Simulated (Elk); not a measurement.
Elk run on K₂S (Fm-3m, 3 atoms in the cell): self-consistent single point.

Level of theory: PBEsol, all-electron FP-LAPW, Elk's shipped species files, APW+lo basis with extra local orbitals (Elk).

```xyz
3
Lattice="0.0000 3.7985 3.7985 3.7985 0.0000 3.7985 3.7985 3.7985 0.0000" Properties=species:S:1:pos:R:3 pbc="T T T"
K      5.6978     5.6978     5.6978
K      1.8993     1.8993     1.8993
S      0.0000     0.0000     0.0000
```

Reference input (self-consistent single point, DFT, PBE, all-electron FP-LAPW, Elk's shipped species files, APW+lo basis with extra local orbitals): xctype = 20; rgkmax = 7.5; stype = 3; swidth = 0.000367493 Ha; ngridk = 5 5 5; tforce = true; gmaxvr = 18 1/bohr; lmaxapw = 10; lmaxo = 8; nxlo = 2; lorbcnd = true; lradstp = 2. This run's input differs from it in these lines:

```diff
@@ -4,3 +4,3 @@
 xctype
-  20
+  22
```

The program printed (abridged):

```
│ Self-consistent loop started │
│ Loop number : 1 │
 total energy                :     -1607.72910179
│ Loop number : 2 │
 total energy                :     -1607.63017985
RMS change in Kohn-Sham potential (target) :   0.2949590252     (  0.1000000000E-05)
Absolute change in total energy (target)   :   0.9892193802E-01 (  0.1000000000E-03)
│ Loop number : 3 │
 total energy                :     -1607.25229351
RMS change in Kohn-Sham potential (target) :   0.2775205979     (  0.1000000000E-05)
Absolute change in total energy (target)   :   0.4026168196     (  0.1000000000E-03)
│ Loop number : 4 │
   [... lines left out ...]
Absolute change in total energy (target)   :   0.1170493018E-02 (  0.1000000000E-03)
│ Loop number : 13 │
 total energy                :     -1601.35810173
RMS change in Kohn-Sham potential (target) :   0.3734371955E-05 (  0.1000000000E-05)
Absolute change in total energy (target)   :   0.1606506735E-03 (  0.1000000000E-03)
│ Loop number : 14 │
 total energy                :     -1601.35818056
RMS change in Kohn-Sham potential (target) :   0.4709164005E-06 (  0.1000000000E-05)
Absolute change in total energy (target)   :   0.3865945746E-04 (  0.1000000000E-03)
Convergence targets achieved

│ Loop number : 15 │

Energies :
 Fermi                       :     0.344148115468E-01
 total energy                :     -1601.35818617

Density of states at Fermi energy :   0.2721626743E-06
 (states/Hartree/unit cell)

Estimated indirect band gap :   0.7744958838E-01
 from k-point      9 to k-point      1
Estimated direct band gap   :   0.8233544895E-01
 at k-point      1

Charges :
 core                        :    30.00000000
 valence                     :    24.00000000
 interstitial                :    4.385088535
 muffin-tins (core leakage)
  species :    1 (K)
   atom    1                 :    17.58998406     (  0.1164138315E-06)
   atom    2                 :    17.58998406     (  0.1164138315E-06)
  species :    2 (S)
   atom    1                 :    14.43494334     (  0.7024366083E-04)
   [... lines left out ...]
   total force               :    -0.00000000    0.00000000    0.00000000
   total magnitude           :     0.00000000
 species :    2 (S)
  atom :    1
   Hellmann-Feynman          :    -0.00000000   -0.00000000    0.00000000
   IBS                       :     0.00000000    0.00000000   -0.00000000
   total force               :    -0.00000000   -0.00000000    0.00000000
   total magnitude           :     0.00000000
```

The run converged in 15 iterations. The count includes the last loop, which Elk runs after its targets are met. Against the reference run the gap on the mesh goes from 2.199 to 2.108 eV.

The starting cell comes from a database of computed structures (which also holds hypothetical and non-ambient phases and stackings), without a prior relaxation at this level. Its lattice was rescaled by a random factor within 2.5 % of one. Values depend on the basis (sphere radii, cutoffs, local orbitals), which need not be converged.
